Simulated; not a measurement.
Base system: Pb in the fcc (Cu type) structure (space group Fm-3m, No. 225; relaxed with 0.1 eV smearing).

```yaml
crystal:
  lattice:
    - [0.00000, 2.46707, 2.46707]
    - [2.46707, 0.00000, 2.46707]
    - [2.46707, 2.46707, 0.00000]
  atoms:
    - { symbol: Pb, position: [0.00000, 0.00000, 0.00000] }
```

Cartesian axes are those of the cell as printed.

Method: PBEsol, spin-orbit coupling left out.

The change: uniaxial strain ε_zz = −1.50 %, all other strain components held at zero; the atoms relax in the strained cell.

**Question.** Predict the stress tensor and what it implies for the stiffness.

**Answer.** Stress of the strained cell less that of the base (GPa, compression positive):
```
    0.7     0.0     0.0
    0.0     0.7     0.0
    0.0     0.0     0.9
```

Then −Δσ_ii/ε with ε = -0.0150 gives secant stiffness values (nonlinear terms included at this strain): C33 ≈ 60 GPa, C13 ≈ 45 GPa and C23 ≈ 45 GPa.

Stability against distortions was not tested.
